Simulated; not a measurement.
The parent structure is LaCuSeO (space group P4/nmm, No. 129; a = 4.0162 Å, c = 8.6367 Å).

Method: PBEsol (plane waves to 420 eV, PAW, no SOC).

Before the change:

```
Property                           Result
----------------------------  -----------
Gap between the host's bands      1.42 eV
Gap character                 direct at Γ
```

Modification: electron doping at 2.0×10^21 cm⁻³ (0.279 per cell), with a uniform compensating background at fixed cell and a 300 K Fermi–Dirac width.

Problem. What does the calculation give for the Fermi level from band edge after the change?

Solution. The Fermi level relative to the doped band's edge (positive inside the band; to 0.05 eV) amounts to +0.60 eV.

Problem. Predict the new gap between the host's bands.

Solution. The gap between the host's bands remains 1.42 eV.

Problem. How does this affect the largest internal atomic displacement?

Solution. The largest internal atomic displacement comes out as 0.015 Å.

Problem. Predict the new gap character.

Solution. The gap character remains direct at Γ.

Charged cell with a jellium background: band edges are those of the host's band count, energies are not comparable with the neutral cell, and many-body gap narrowing is missing. No phonon test of stability was made. No Hubbard U is applied. All final runs are without spin polarisation.

The program is a first-principles code.
